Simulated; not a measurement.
Start from Pb in the fcc (Cu type) structure (space group Fm-3m, No. 225; a = 4.934 Å; relaxed with 0.1 eV smearing).

Structures relaxed with plane-wave PAW DFT at the PBEsol level (unnamed code 420 eV), without spin-orbit coupling.

Base:

Simulated powder pattern, Cu Kα1, λ = 1.54056 Å (kinematic, ideal powder, no thermal factors, no anomalous dispersion; the 14 strongest lines at most, above 2 %, up to 2θ = 90°):

| 2θ (°) | I/Imax (%) | hkl |
|---|---|---|
| 31.38 | 100 | (111) |
| 36.39 | 51 | (200) |
| 52.41 | 37 | (220) |
| 62.36 | 44 | (311) |
| 65.47 | 13 | (222) |
| 77.28 | 6.1 | (400) |
| 85.76 | 19 | (331) |
| 88.56 | 18 | (420) |

One thing is altered: an isotropic linear strain of −2.50 %; the atoms relax in the strained cell.

Task: Where do the lines fall after the change?

Result: 
Simulated powder pattern, Cu Kα1, λ = 1.54056 Å (kinematic, ideal powder, no thermal factors, no anomalous dispersion; the 14 strongest lines at most, above 2 %, up to 2θ = 90°):

```tsv
2θ (°)	I/Imax (%)	hkl
32.20	100	(111)
37.35	51	(200)
53.86	36	(220)
64.15	44	(311)
67.37	13	(222)
79.65	6.1	(400)
88.52	19	(331)
```

The indices refer to the base's conventional cell; one index is shown for lines that coincide.

Stability against distortions was not tested.
